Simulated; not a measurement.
Adsorption energy and surface dipole of Y on the 1x1 (100) surface of rock-salt ZrN (cut with top plane N + Zr), one in a 2x1 cell, started at the site 'bridge N-Zr (span 2.3 Å)', worked from the runs' numbers; total energies count from the potentials' own zero.

Computed with PBE (plane waves to 420 eV, PAW).

Model: 17-atom slab, 7.0 Å thick at the start under the adsorbate (thin: gaps and levels are the slab's own), 5x10x1 mesh, Fermi-Dirac 0.1 eV, dipole correction, 8 atoms held, the rest relaxed; no symmetry held; no spin, no spin-orbit, no U, no dispersion correction. At the end it sits on top of an N (2.31 Å), with four Zr around it at 3.33 Å; along the cell's short edge the Y atoms stand only 3.25 Å apart, so the energy includes their interaction. In PBE it is, or lies within 0.03 eV of, the lowest of the starts that converged.

```
quantity                                                            value
----------------------------------------------------------  -------------
slab with the adsorbate                                     -40414.769 eV
clean slab, same cell and mesh                              -36566.692 eV
reference, an atom of hcp Y                                  -3848.668 eV
area of the cell                                                 21.11 Å²
change of the step from the bottom to the top vacuum level       0.317 eV
```

Question: What is the adsorption energy against this reference?

Answer: E(slab + adsorbate) − E(slab) − E(reference) = 0.59 eV, so in this state the adsorbate is less stable than in the reference, at a coverage of 4.74 a nm².

Question: What dipole does adsorption add to the slab along the outward normal (Helmholtz relation, ε₀ = 0.005526 e/(V·Å))?

Answer: p = −ε₀·A·ΔV = -0.037 e·Å = -0.18 D; its negative end points to the vacuum, which raises the vacuum level.
